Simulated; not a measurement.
(MgO)6/(AlN)6 rock salt (001) superlattice on MgO (AlN held in this type, which need not be the stable form), space group P4/nmm.

```yaml
crystal:
  lattice:
    - [3.00776, 0.00000, 0.00000]
    - [0.00000, 3.00776, 0.00000]
    - [0.00000, 0.00000, 24.64451]
  atoms:
    - { symbol: Mg, position: [0.00000, 0.00000, 0.00034] }
    - { symbol: O, position: [0.50000, 0.50000, 0.99999] }
    - { symbol: Mg, position: [0.50000, 0.50000, 0.08663] }
    - { symbol: O, position: [0.00000, 0.00000, 0.08668] }
    - { symbol: Mg, position: [0.00000, 0.00000, 0.17297] }
    - { symbol: O, position: [0.50000, 0.50000, 0.17296] }
    - { symbol: Mg, position: [0.50000, 0.50000, 0.25925] }
    - { symbol: O, position: [0.00000, 0.00000, 0.25927] }
    - { symbol: Mg, position: [0.00000, 0.00000, 0.34559] }
    - { symbol: O, position: [0.50000, 0.50000, 0.34555] }
    - { symbol: Mg, position: [0.50000, 0.50000, 0.43188] }
    - { symbol: O, position: [0.00000, 0.00000, 0.43224] }
    - { symbol: Al, position: [0.00000, 0.00000, 0.51625] }
    - { symbol: N, position: [0.50000, 0.50000, 0.51610] }
    - { symbol: Al, position: [0.50000, 0.50000, 0.59612] }
    - { symbol: N, position: [0.00000, 0.00000, 0.59610] }
    - { symbol: Al, position: [0.00000, 0.00000, 0.67610] }
    - { symbol: N, position: [0.50000, 0.50000, 0.67613] }
    - { symbol: Al, position: [0.50000, 0.50000, 0.75613] }
    - { symbol: N, position: [0.00000, 0.00000, 0.75610] }
    - { symbol: Al, position: [0.00000, 0.00000, 0.83611] }
    - { symbol: N, position: [0.50000, 0.50000, 0.83613] }
    - { symbol: Al, position: [0.50000, 0.50000, 0.91598] }
    - { symbol: N, position: [0.00000, 0.00000, 0.91612] }
```

All values below come from PBE (plane waves to 420 eV, PAW). Spin–orbit coupling is left out; PBE gaps are too small against experiment. Its k-point mesh 8×8×1, Fermi–Dirac width 0.01 eV.

Q: List the levels next to the gap at Γ of this cell's own (folded) zone, from the top of the valence band (the table ends after a fixed count of bands, which can cut a degenerate set).

A: 
| band | E − E_v (eV) |
|---|---|
| v4 | -0.492 |
| v3 | -0.492 |
| v2 | 0.000 |
| v1 | 0.000 |
| c1 | 2.400 |
| c2 | 3.334 |
| c3 | 3.977 |
| c4 | 4.114 |
